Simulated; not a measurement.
The reference is TlSe (space group I4/mcm, No. 140; a = 7.944 Å, c = 6.969 Å).

Modification: a hydrostatic pressure of 5 GPa.

Levels (PAW): PBEsol (420 eV, no spin-orbit coupling); PBEsol+SOC (420 eV, spin-orbit coupling included).

The geometry is relaxed with PBEsol.

| Property | Result |
|---|---|
| PBEsol pressure | 5.0 GPa |

With PBEsol+SOC at the same geometry, the pressure falls by 0.5 GPa, from 5.0 GPa to 4.5 GPa.

Single points use the geometry relaxed with PBEsol. The spin-orbit shifts are approximate. Load acts through the strain it causes; cell and atoms are relaxed under it. Stability against distortions was not tested. No other phases were tried under pressure. The runs without spin-orbit coupling are not spin-polarised.
